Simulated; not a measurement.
## TiO2: response to strain

Consider TiO$_{2}$ in the rutile structure (space group P4_2/mnm, No. 136).

Space group P4₂/mnm (No. 136); a = 4.5912 Å, b = 4.5912 Å, c = 2.9390 Å, α = 90.00°, β = 90.00°, γ = 90.00°

| atom | site | symmetry | x | y | z |
|---|---|---|---|---|---|
| Ti | 2a | m.mm | 0.0000 | 0.0000 | 0.0000 |
| O | 4f | m.2m | 0.3044 | 0.3044 | 0.0000 |

Strains are applied to the cell and any free atomic positions relax.

Method: PBEsol, spin-orbit coupling left out.

Candidates:
(a) isotropic strain +3.00 %
(b) isotropic strain +2.40 %
(c) isotropic strain +0.60 %

Notes on the quantities. energy relative to the base: free energy F.

**Question.** Order them by energy relative to the base, highest first.

**Answer.** (a) isotropic strain +3.00 % (+54 meV/atom), (b) isotropic strain +2.40 % (+36 meV/atom), (c) isotropic strain +0.60 % (+2.4 meV/atom)

Stability against distortions was not tested. All final runs are without spin polarisation.
